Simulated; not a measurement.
The parent structure is WSi2 (space group I4/mmm, No. 139; a = 3.229 Å, c = 7.870 Å; relaxed with 0.1 eV smearing). Axes: x, y, z lie along a, b, c of the conventional cell.

Method: PBE/PAW, spin-orbit coupling left out, earlier PAW set.

Before the change:

```
Item                                Value
-----------------------------  ----------
Shortest interatomic distance  4.922 bohr
```

Modification: the cell is stretched by 2.78 % along x with no lateral relaxation; the atoms relax in the strained cell.

Q: Estimate the effect on the energy relative to the base, stress and shortest interatomic distance.

A: The energy goes up by 13 meV/atom; the stress (xx, yy, zz, yz, xz, xy; compression positive) is (-10.6, -3.0, -2.4, 0.0, 0.0, 0.0) GPa; the shortest interatomic distance falls by 0.012 bohr to 4.910 bohr.

Whether these cells are dynamically stable was not tested. All final runs are without spin polarisation.
